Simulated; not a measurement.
Consider PbSe in the rock salt structure (space group Fm-3m, No. 225; a = 6.218 Å). Axes: x, y, z lie along the cube axes.

The values are results of PBE (PAW; 420 eV plane waves; no spin-orbit coupling), not measurements.

Strains are applied to the cell and any free atomic positions relax.

One change was made to it. Results:

The hole mass changes from 0.18 mₑ along k, 0.11 mₑ across (at L) to 0.17 mₑ along k, 0.12 mₑ across (at L); the energy rises by 1.3 meV/atom; the band gap decreases by 0.125 eV, from 0.43 eV to 0.31 eV.

### Question
Name the change that was made.
A) tensor shear ε_xy = +0.29 %
B) tensor shear ε_xy = +0.57 %
C) tensor shear ε_xy = +0.86 %
D) tensor shear ε_xy = +1.43 %

### Answer
D, tensor shear ε_xy = +1.43 %. For comparison, the band gap in the other runs: tensor shear ε_xy = +0.57 % gives 0.38 eV; tensor shear ε_xy = +0.86 % gives 0.36 eV; tensor shear ε_xy = +0.29 % gives 0.41 eV.

Spin-orbit coupling, missing from the scalar runs, can matter with Pb. Masses are band curvatures over ±0.01 Å⁻¹ around the edge. Along k means along the line from Γ to the band edge. Whether these cells are dynamically stable was not tested.
